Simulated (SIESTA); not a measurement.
SIESTA run on Ti3Si (Fm-3m, 4 atoms in the cell): self-consistent single point.

Level of theory: GGA PBEsol, numerical atomic orbitals DZP, PseudoDojo PBEsol standard norm-conserving potentials (rewritten from UPF to PSML) (SIESTA).

The change in words: lattice scaled by 0.98. Reference geometry:
```xyz
4
Lattice="0.0000 3.2135 3.2135 3.2135 0.0000 3.2135 3.2135 3.2135 0.0000" Properties=species:S:1:pos:R:3 pbc="T T T"
Ti     4.8203     4.8203     4.8203
Ti     1.6068     1.6068     1.6068
Ti     0.0000     0.0000     0.0000
Si     3.2135     3.2135     3.2135
```
Moments meant for the start (each program seeds them in its own way; μB, in the order of the atoms Ti Ti Ti Si): 0.0 0.0 1.0 0.0.

Reference input (self-consistent single point, DFT, GGA PBEsol, numerical atomic orbitals DZP, PseudoDojo PBEsol standard norm-conserving potentials (rewritten from UPF to PSML)): XC.functional = GGA; XC.authors = PBEsol; potentials = PseudoDojo PBEsol standard; PAO.BasisSize = DZP; PAO.EnergyShift = 0.005 Ry; MeshCutoff = 400 Ry; kgrid.MonkhorstPack = 7 7 7; OccupationFunction = FD; ElectronicTemperature = 0.05 eV; Spin = polarized; DM.InitSpin = [1 +0.00, 2 +0.00, 3 +1.00, 4 +0.00]; MaxSCFIterations = 150. This run's input differs from it in these lines:

```diff
@@ -12,5 +12,5 @@
 %block LatticeVectors
-     0.000000000    3.213531000    3.213531000
-     3.213531000    0.000000000    3.213531000
-     3.213531000    3.213531000    0.000000000
+     0.000000000    3.149260000    3.149260000
+     3.149260000    0.000000000    3.149260000
+     3.149260000    3.149260000    0.000000000
 %endblock LatticeVectors
@@ -18,6 +18,6 @@
 %block AtomicCoordinatesAndAtomicSpecies
-     4.820296500    4.820296500    4.820296500  1
-     1.606765500    1.606765500    1.606765500  1
+     4.723890000    4.723890000    4.723890000  1
+     1.574630000    1.574630000    1.574630000  1
      0.000000000    0.000000000    0.000000000  1
-     3.213531000    3.213531000    3.213531000  2
+     3.149260000    3.149260000    3.149260000  2
 %endblock AtomicCoordinatesAndAtomicSpecies
```

Output, abridged:

```
        iscf     Eharris(eV)        E_KS(eV)     FreeEng(eV)     dDmax    Ef(eV) dHmax(eV)
   scf:    1    -4918.175396    -4954.210924    -4954.250666  0.760386 -6.008161  6.131349
     spin moment: {S} , |S| = {        0.0        0.0    1.01865 }     1.01865
   scf:    2    -4956.219024    -4955.354302    -4955.395535  0.058734 -6.159111  3.883939
     spin moment: {S} , |S| = {        0.0        0.0    1.06536 }     1.06536
   scf:    3    -4956.685592    -4956.150178    -4956.191925  0.045026 -6.455069  2.095743
     spin moment: {S} , |S| = {        0.0        0.0    1.13455 }     1.13455
   [... lines left out ...]
     spin moment: {S} , |S| = {        0.0        0.0    1.41786 }     1.41786
   scf:   18    -4956.384175    -4956.384171    -4956.419138  0.000035 -6.692604  0.000116
     spin moment: {S} , |S| = {        0.0        0.0    1.41798 }     1.41798
   scf:   19    -4956.384171    -4956.384171    -4956.419138  0.000015 -6.692609  0.000040
     spin moment: {S} , |S| = {        0.0        0.0    1.41796 }     1.41796
   scf:   20    -4956.384170    -4956.384171    -4956.419138  0.000002 -6.692612  0.000042
     spin moment: {S} , |S| = {        0.0        0.0    1.41794 }     1.41794
SCF Convergence by DM+H criterion
max |DM_out - DM_in|         :     0.0000022157
max |H_out - H_in|      (eV) :     0.0000422110
SCF cycle converged after 20 iterations

Using DM_out to compute the final energy and forces

siesta: E_KS(eV) =            -4956.3842

siesta: E_KS - E_eggbox =     -4956.3842

siesta: Atomic forces (eV/Ang):
     1    0.000004    0.000004    0.000004
     2   -0.000004   -0.000004   -0.000004
     3   -0.000000   -0.000000   -0.000000
     4   -0.000000   -0.000000    0.000000
   Tot   -0.000000   -0.000000    0.000000
   Max    0.000004
   Res    0.000003    sqrt( Sum f_i^2 / 3N )
   Max    0.000004    constrained

Stress tensor Voigt[x,y,z,yz,xz,xy] (kbar):       55.99       55.99       55.99       -0.03       -0.03       -0.03
(Free)E + p*V (eV/cell)    -4958.6022
   [... lines left out ...]
siesta: FreeEng =     -4956.419138
siesta: Cell volume =         62.467704 Ang**3
siesta:         -55.99049257        -55.99082488  kBar
   [... lines left out ...]
              0.039   0.039   0.074   0.039   0.074

mulliken: Qtot =       19.291

Mulliken Atomic Populations:
Atom #   charge [q] valence [e]      Sz [e]  Species
     1     0.233308   11.766692    0.221640  Ti
     2     0.233308   11.766692    0.221640  Ti
     3     0.052348   11.947652    0.985458  Ti
     4    -0.518963    4.518963   -0.010800  Si
 Total     0.000000                1.417938
```

The run converged in 20 iterations. Against the reference run the free energy falls by 54.7 meV/atom, the pressure goes from -11.95 to -5.60 GPa and the size of the net moment moves little (0.38 to 0.35 μB/atom).

The starting cell comes from a database of computed structures (which also holds hypothetical and non-ambient phases and stackings), without a prior relaxation at this level. This cubic cell is a hypothetical phase, not the known tetragonal Ti3Si. Its lattice was rescaled by a random factor within 2.5 % of one. For this run, on top of that: lattice scaled by 0.98. All three Ti atoms end with parallel moments, though only one was given a moment at the start; antiparallel orders were not tried. Values carry the incompleteness of an atom-centred basis. With a pressure of about -6 GPa the cell is away from its equilibrium volume at this level.

Cost on one core of a shared machine: roughly 4 min.
